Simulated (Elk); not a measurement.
## Convergence study of the k-point mesh for Ta (Im-3m, 1 atom in the cell)

```yaml
crystal:
  lattice:
    - [-1.65825, 1.65825, 1.65825]
    - [1.65825, -1.65825, 1.65825]
    - [1.65825, 1.65825, -1.65825]
  atoms:
    - { symbol: Ta, position: [0.00000, 0.00000, 0.00000] }
```

Method of the run: Elk with PBE, all-electron FP-LAPW, Elk's shipped species files, APW+lo basis with extra local orbitals.

Base settings: xctype = 20; rgkmax = 8; stype = 3; swidth = 0.00367493 Ha; ngridk = 7 7 7; gmaxvr = 16 1/bohr; nxlo = 2; lorbcnd = true; rmtscf = 0.91; lmaxi = 2.

The second cell is the first with its lattice scaled by 0.98.

Only quantities that move along the ladder and can be compared are tabulated.

The starting cell has typed, rounded lattice constants, without a prior relaxation at this level. Its lattice was rescaled by up to half a per cent. Spin polarisation is off. Values depend on the basis (sphere radii, cutoffs, local orbitals), which need not be converged.

| ngridk | free energy less the last step's (meV/atom) | energy of the compressed cell less the first (meV/atom) |
|---|---|---|
| 2 2 2 | -779.01 | -103.44 |
| 3 3 3 | -194.73 | 65.48 |
| 4 4 4 | -90.07 | 59.85 |
| 5 5 5 | 63.42 | 67.61 |
| 6 6 6 | 59.39 | 70.16 |
| 7 7 7 | -18.88 | 63.87 |
| 8 8 8 | -16.60 | 50.10 |
| 9 9 9 | 8.56 | 64.71 |
| 10 10 10 | 2.56 | 70.98 |
| 11 11 11 | -0.91 | 60.79 |
| 13 13 13 | -1.01 | 64.43 |
| 15 15 15 | 1.23 | 62.15 |
| 16 16 16 | 1.03 | 63.38 |
| 18 18 18 | -0.17 | 61.80 |
| 20 20 20 | -0.08 | 62.59 |
| 22 22 22 | 0.04 | 62.52 |
| 24 24 24 | 0.21 | 62.27 |
| 27 27 27 | -0.17 | 62.49 |
| 30 30 30 | 0.00 | 62.51 |
| 33 33 33 | 0.00 | 62.53 |

Coarsest ngridk that holds the free energy within 5 meV/atom of the last step, with all finer ones: 10 10 10; the step before is off by 8.6 meV/atom.

Coarsest ngridk that holds the energy of the compressed cell less the first within 0.2 meV/atom of the last step, with all finer ones: 27 27 27; the step before is off by 0.26 meV/atom.

The energy difference between the two cells stays within 1 meV/atom of the last step's from 15 15 15 on, the total from 18 18 18 on. Up to 7 7 7 much of the error is common to both cells and cancels. On finer meshes this can't be relied on: at 10 10 10, 11 11 11, 13 13 13 and 18 18 18 the difference is further from its last value than the total is.
